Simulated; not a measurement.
This concerns the surface energy of the Ir(111) slab, the mean of its two faces. Reaction: 9 Ir (fcc) → cell A.

A: a slab of Ir (fcc, Fm-3m) cut along (111), 9 atoms, hexagonal cell of 2.74 Å (6.5 Å²), symmetry P-3m1 within 0.02 Å, 17.8 Å thick under 16 Å of vacuum, in-plane vectors held at the crystal's; planes from bottom to top: Ir × 9; all atoms within 0.5 Å of the crystal's sites, in a cell too small to show a reconstruction; spin state with PBE: run without spin.

Setting: static, neutral cells (PAW) whose structures rest at the PBE level. The program runs with its PAW set soft_1. Other levels take these structures. The lattices are those relaxed with PBE, so at other levels the solids can be strained, which adds to the spread. A dispersion term (D3(BJ), or D4 for r2SCAN) was computed beside these levels and is taken off wherever the name lacks it. Spin-orbit coupling is left out.

Measured surface energy, not of this face alone: 3.00 J/m² (average face, approximate extrapolation to 0 K; as tabulated in arXiv:mtrl-th/9602003). It is no value for one ideal face, so it sets the scale and ranks no level.

Task: What do the levels (PBE, LDA, PBEsol, RPBE, r2SCAN) give beside the measured value?

Result: 
| Level | computed (J/m²) | computed less measured |
|---|---|---|
| PBE | 2.30 | -0.70 |
| LDA | 2.88 | -0.12 |
| PBEsol | 2.72 | -0.28 |
| RPBE | 2.07 | -0.93 |
| r2SCAN | 2.56 | -0.44 |

The levels shown span 0.81 J/m², from RPBE (2.07) to LDA (2.88).
